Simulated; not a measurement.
# What H interstitial (started 2.07 Å from the nearest host atom), symmetric start does to W2C

Take a 12-atom supercell of W₂C (space group P-3m1, No. 164; a = 3.009 Å, c = 4.623 Å) at its relaxed geometry as the base.

It is then changed as follows: a neutral H interstitial (started 2.07 Å from the nearest host atom), symmetric start, atoms relaxed at fixed cell.

The values are results of an electronic-structure code, PBEsol-D3(BJ), PAW, cutoff 420 eV, no SOC, not measurements. Γ-centred 10×10×10 mesh, Fermi–Dirac width 0.05 eV.

```tsv
quantity	base	changed	shift
pressure	0.0 GPa	3.2 GPa	+3.2 GPa
final site of the added atom	–	6 W at 2.09 Å (octahedral)	–
```

In so small a cell the defect repeats every few ångströms: this is an ordered compound, not a dilute defect. The defect started on the symmetric site and kept its symmetry, so it may sit on a saddle. The final runs are not spin-polarised. The defect cell is not spin-polarised.
